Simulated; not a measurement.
## A constructed model of the (110) surface of bcc Nb, p(2x2), one Nb adatom (bottom of the slab: a bare face, its two planes held)

The numbers are results of PBE (plane waves to 420 eV, PAW), not measurements.

Set-up: 25 atoms, 14.7 Å thick at the start; mesh 7x7x1; 0.1 eV smearing; dipole correction on; 8 atoms held, the rest relaxed; start symmetry kept, larger cells not searched; no spin, no spin-orbit, no U. In PBE it lies 0.18 eV a 1x1 cell over the lowest computed structure of the same composition (one added row of Nb in 4).

work function of the top face: 3.48 eV
cost: roughly 40 core-minutes
